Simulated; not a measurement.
The reference is GaAgS₂ in the chalcopyrite structure (space group I-42d, No. 122; a = 5.651 Å, c = 10.499 Å).

Perturbation: every lattice vector is stretched by 0.36 %, atoms relaxed at fixed cell.

Levels (PAW): PBEsol (420 eV, spin-orbit coupling left out); r2SCAN (500 eV, no SOC); HSE06 (420 eV, no spin-orbit coupling).

At the geometry relaxed with PBEsol, these levels gave the following band gaps, in shuffled order: (a) 0.89 eV, (b) 2.14 eV, (c) 1.47 eV.

### Question
Match each gap to its level.

### Answer
(a) PBEsol; (b) HSE06; (c) r2SCAN.

Single points use the geometry relaxed with PBEsol. The cells carry an imposed strain or load. Stability against distortions was not tested.
